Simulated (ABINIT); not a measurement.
# ABINIT run on YIr2 (Fd-3m, 6 atoms in the cell): self-consistent single point

Computed with PBEsol, norm-conserving pseudopotentials (PseudoDojo nc-sr-04 PBEsol standard) (plane waves; ABINIT).

This input was run:

```
# YIr2, PseudoDojo nc-sr-04 PBEsol standard
pp_dirpath "./"
pseudos "Y.upf, Ir.upf"
acell 3*1.0
rprim
        -0.0000000000    7.0811250424    7.0811250424
         7.0811250424   -0.0000000000    7.0811250424
         7.0811250424    7.0811250424   -0.0000000000
natom 6
ntypat 2
znucl 39 77
typat 1 1 2 2 2 2
xcart
         7.0811250424    7.0811250424    7.0811250424
        10.6216875636   10.6216875636   10.6216875636
         1.7702812606    5.3108437818    5.3108437818
         5.3108437818    5.3108437818    1.7702812606
         5.3108437818    1.7702812606    5.3108437818
         1.7702812606    1.7702812606    1.7702812606
ecut 980 eV
occopt 3
tsmear 0.136 eV
nband 57
kptopt 1
ngkpt 6 6 6
nshiftk 1
shiftk 0 0 0
nstep 100
toldfe 1.0e-09
prtwf 0
prtden 0
prtvol 1
```

Output, abridged:

```
 Symmetries : space group Fd -3 m (#227); Bravais cF (face-center cubic)

 -outvars: echo values of preprocessed input variables --------
            acell      1.0000000000E+00  1.0000000000E+00  1.0000000000E+00 Bohr
             ecut      3.60143389E+01 Hartree
              ixc     -116133
         kptrlatt        6    0    0      0    6    0      0    0    6
          kptrlen      6.00853384E+01
            natom           6
            nband          57
            ngfft          60      60      60
             nkpt          16
            nstep         100
             nsym          48
           ntypat           2
           occopt           3
            rprim     -0.0000000000E+00  7.0811250424E+00  7.0811250424E+00
                       7.0811250424E+00 -0.0000000000E+00  7.0811250424E+00
                       7.0811250424E+00  7.0811250424E+00 -0.0000000000E+00
          spgroup         227
           toldfe      1.00000000E-09 Hartree
           tsmear      4.99790825E-03 Hartree
            typat      1  1  2  2  2  2
             xred      5.0000000000E-01  5.0000000000E-01  5.0000000000E-01
                       7.5000000000E-01  7.5000000000E-01  7.5000000000E-01
                       6.2500000000E-01  1.2500000000E-01  1.2500000000E-01
                       1.2500000000E-01  1.2500000000E-01  6.2500000000E-01
                       1.2500000000E-01  6.2500000000E-01  1.2500000000E-01
                       1.2500000000E-01  1.2500000000E-01  1.2500000000E-01
            znucl       39.00000   77.00000

== DATASET  1 ==================================================================

 Real(R)+Recip(G) space primitive vectors, cartesian coordinates (Bohr,Bohr^-1):
 R(1)=  0.0000000  7.0811250  7.0811250  G(1)= -0.0706102  0.0706102  0.0706102
 R(2)=  7.0811250  0.0000000  7.0811250  G(2)=  0.0706102 -0.0706102  0.0706102
 R(3)=  7.0811250  7.0811250  0.0000000  G(3)=  0.0706102  0.0706102 -0.0706102
 Unit cell volume ucvol=  7.1012824E+02 bohr^3
 Angles (23,13,12)=  6.00000000E+01  6.00000000E+01  6.00000000E+01 degrees

 getcut: wavevector=  0.0000  0.0000  0.0000  ngfft=  60  60  60
         ecut(hartree)=     36.014   => boxcut(ratio)=   2.21784

12 -116133 2 -1 1746                          pspcod,pspxc,lmax,lloc,mmax
     nproj     2     2     2     0

12 -116133 3 -1 1304                          pspcod,pspxc,lmax,lloc,mmax
     nproj     2     2     2     2

   1.32002780E+04                                ecore*ucvol(ha*bohr**3)

_setup2: Arith. and geom. avg. npw (full set) are    7331.810    7331.789

--- !BeginCycle
solver: {iscf: 7, nstep: 100, nline: 4, wfoptalg: 0, }
tolerances: {toldfe: 1.00E-09, }
...

     iter   Etot(hartree)      deltaE(h)  residm     vres2
 ETOT  1  -540.74416418168    -5.407E+02 1.846E-01 1.950E+02
 ETOT  2  -540.99918373143    -2.550E-01 5.909E-02 2.455E+03
 ETOT  3  -541.17984967813    -1.807E-01 7.631E-02 3.449E+02
 ETOT  4  -541.20667600421    -2.683E-02 1.428E-02 8.014E+00
 ETOT  5  -541.20721962221    -5.436E-04 1.197E-02 1.760E-01
 ETOT  6  -541.20723292929    -1.331E-05 5.332E-03 2.627E-03
 ETOT  7  -541.20723306152    -1.322E-07 2.521E-03 1.141E-03
 ETOT  8  -541.20723314917    -8.765E-08 2.068E-03 3.623E-05
 ETOT  9  -541.20723315206    -2.884E-09 7.879E-04 4.387E-09
 ETOT 10  -541.20723315205     9.095E-12 6.124E-04 1.930E-10
 ETOT 11  -541.20723315205    -6.253E-12 3.626E-04 1.934E-11

 At SCF step   11, etot is converged :
  for the second time, diff in etot=  6.253E-12 < toldfe=  1.000E-09

 Cartesian components of stress tensor (hartree/bohr^3)
  sigma(1 1)=  1.79763034E-06  sigma(3 2)=  0.00000000E+00
  sigma(2 2)=  1.79763034E-06  sigma(3 1)=  0.00000000E+00
  sigma(3 3)=  1.79763034E-06  sigma(2 1)=  0.00000000E+00

 ----iterations are completed or convergence reached----

 reduced coordinates (array xred) for    6 atoms
       0.500000000000      0.500000000000      0.500000000000
       0.750000000000      0.750000000000      0.750000000000
       0.625000000000      0.125000000000      0.125000000000
       0.125000000000      0.125000000000      0.625000000000
       0.125000000000      0.625000000000      0.125000000000
       0.125000000000      0.125000000000      0.125000000000
 cartesian forces (eV/Angstrom) at end:
    1     -0.00000000000000     0.00000000000000    -0.00000000000000
    2     -0.00000000000000     0.00000000000000    -0.00000000000000
    3      0.00000000000000    -0.00000000000000     0.00000000000000
    4      0.00000000000000    -0.00000000000000     0.00000000000000
    5      0.00000000000000    -0.00000000000000     0.00000000000000
    6      0.00000000000000    -0.00000000000000     0.00000000000000
 frms,max,avg= 4.9194158E-29 1.0184158E-28   0.000E+00  0.000E+00  0.000E+00 e/A
 length scales=  1.000000000000  1.000000000000  1.000000000000 bohr
              =  0.529177208590  0.529177208590  0.529177208590 angstroms
 Fermi (or HOMO) energy (hartree) =   0.51462   Average Vxc (hartree)=  -0.48854
 Eigenvalues (hartree) for nkpt=  16  k points:
 kpt#   1, nband= 57, wtk=  0.00463, kpt=  0.0000  0.0000  0.0000 (reduced coord)
  -2.87336   -2.87110   -2.87110   -2.87110   -1.30997   -1.29146   -1.29146   -1.29146
  -1.28462   -1.28462   -1.27484   -1.27484   -1.27484   -1.27390   -1.27390   -1.27390
  -1.03167   -1.02613   -0.30627   -0.30627   -0.30627   -0.29131   -0.29131   -0.29131
   [... 5 lines left out ...]
      occupation numbers for kpt#   1
   2.00000    2.00000    2.00000    2.00000    2.00000    2.00000    2.00000    2.00000
   2.00000    2.00000    2.00000    2.00000    2.00000    2.00000    2.00000    2.00000
   2.00000    2.00000    2.00000    2.00000    2.00000    2.00000    2.00000    2.00000
   [... 5 lines left out ...]
 prteigrs : prtvol=0 or 1, do not print more k-points.

--- !EnergyTerms
comment             : Components of total free energy in Hartree
kinetic             :  1.51831183284355E+02
hartree             :  9.70427274447836E+01
xc                  : -1.01777788754724E+02
Ewald energy        : -3.92552007388443E+02
psp_core            :  1.85885832417153E+01
local_psp           : -3.47132122853618E+02
non_local_psp       :  3.28018219132362E+01
internal            : -5.41197603112694E+02
'-kT*entropy'       : -9.63003935824837E-03
total_energy        : -5.41207233152053E+02
total_energy_eV     : -1.47269977691090E+04
band_energy         : -4.48926758025581E+01
...

-Cartesian components of stress tensor (GPa)         [Pressure= -5.2888E-02 GPa]
- sigma(1 1)=  5.28881016E-02  sigma(3 2)=  0.00000000E+00
- sigma(2 2)=  5.28881016E-02  sigma(3 1)=  0.00000000E+00
- sigma(3 3)=  5.28881016E-02  sigma(2 1)=  0.00000000E+00

 Calculation completed.
```

The run converged in 11 iterations.

The starting cell comes from a database of computed structures (which also holds hypothetical and non-ambient phases and stackings), without a prior relaxation at this level. Its lattice was rescaled by a random factor within 2.5 % of one. Spin polarisation is off.

Cost on one core of a shared machine: roughly 10 min.
